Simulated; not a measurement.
# A computed series for Na2S: response to strain

Start from Na$_{2}$S in the anti-fluorite structure (space group Fm-3m, No. 225; a = 6.5679 Å). Axes: x, y, z lie along the cube axes.

Strains are applied to the cell and any free atomic positions relax.

Calculations: Kohn–Sham DFT with the PBE functional, run with PAW and 420 eV plane waves, no SOC.

Notes on the quantities. energy relative to the base: free energy F.

| change | band gap | energy relative to the base | shortest interatomic distance |
|---|---|---|---|
| base | 2.45 eV | 0 meV/atom | 2.844 Å |
| tensor shear ε_xy = +1.71 % | 2.40 eV | +1.5 meV/atom | 2.820 Å |
| tensor shear ε_xy = +1.43 % | 2.41 eV | +1.0 meV/atom | 2.824 Å |
| tensor shear ε_xy = +0.86 % | 2.43 eV | +0.4 meV/atom | 2.831 Å |
| tensor shear ε_xy = +1.14 % | 2.42 eV | +0.7 meV/atom | 2.828 Å |
| tensor shear ε_xy = +0.57 % | 2.43 eV | +0.2 meV/atom | 2.835 Å |
| tensor shear ε_xy = +0.29 % | 2.44 eV | 0.0 meV/atom | 2.840 Å |
| tensor shear ε_xy = +2.00 % | [?] | [?] | [?] |

Q: Some entries are withheld; estimate them.

A: 
- tensor shear ε_xy = +2.00 %, band gap: 2.39 eV
- tensor shear ε_xy = +2.00 %, energy relative to the base: +2.0 meV/atom
- tensor shear ε_xy = +2.00 %, shortest interatomic distance: 2.816 Å

Stability against distortions was not tested.
